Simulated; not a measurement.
# Alloy series in AlAs

Take AlAs in the wurtzite structure (space group P6_3mc, No. 186; a = 4.003 Å, c = 6.581 Å; a model cell, its experimental status unchecked) as the base.

The other end (x = 1) is AlN in the wurtzite structure (space group P6_3mc, No. 186): 10.46 Å³/atom, gap 4.10 eV.

N replaces a fraction x of As; each row is one arrangement (x, atoms in the cell, starting space group or random), fully relaxed.

Method: PBEsol (PAW; 420 eV plane waves; without spin-orbit coupling), earlier PAW set.

| N fraction x | volume per atom (Å³/atom) |
|---|---|
| 0 | 22.833 |
| 0.25 (Pm, 8 atoms) | 18.998 |
| 0.5 (P3m1, 4 atoms) | 15.880 |
| 0.5 (Cm, 8 atoms) | 15.535 |
| 0.75 (P3m1, 8 atoms) | ? |
| 1 | 10.459 |

Fit V(x) = (1 − x) V(0) + x V(1) − b x(1 − x) with the ends held (b = 0 is Vegard's rule) to the rows shown and predict the withheld row.

Least squares on the printed values gives b = 3.80 Å³/atom, against 13.552 Å³/atom from the straight line alone (largest residual 0.184 Å³/atom); this predicts 12.840 Å³/atom, and the run gives 12.778 Å³/atom, 0.062 lower.

Each cell is one ordered arrangement of few atoms, which overstates ordering effects compared with a random alloy. No phonon test of stability was made. The final runs are not spin-polarised. This is not the structure that AlAs has at room temperature and ambient pressure.
